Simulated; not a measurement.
Functionals compared on O on the 1x1 (001) (indexed on the two-atom tetragonal cell) surface of TiAl (cut with top plane Al), one in a 2x2 cell, started at the site 'bridge Al-Al (span 2.8 Å)', in the program (plane waves, PAW). The structure was relaxed with PBE; the other rows are single points on it, each with its references at the same level. Cutoff 420 eV (500 eV for r2SCAN).

Set-up: 21 atoms, 7.9 Å thick at the start under the adsorbate (thin: gaps and levels are the slab's own); mesh 5x5x1; 0.1 eV smearing; dipole correction on; 8 atoms held, the rest relaxed; start symmetry kept, larger cells not searched; no spin, no spin-orbit, no U, no dispersion correction. At the end it is bonded to 2 Al. In PBE it is, or lies within 0.03 eV of, the lowest of the starts that converged. These notes are the PBE run's. Adsorption energies are against ½ O2(g). A negative adsorption energy means that the adsorbate is more stable on the surface than in its reference.

```tsv
functional	adsorption energy (eV)	work function of the top face (eV)	change of the work function (eV)	rough cost of the single point
PBE	-3.64	4.74	0.61	–
RPBE	-3.43	4.64	0.59	very roughly 100 core-seconds
r2SCAN	[?]	[?]	[?]	very roughly 4 core-minutes
```

Question: What belongs in the gaps?

Answer: 
- r2SCAN, adsorption energy (eV): -3.82
- r2SCAN, work function of the top face (eV): 4.79
- r2SCAN, change of the work function (eV): 0.64

The program is an electronic-structure code.
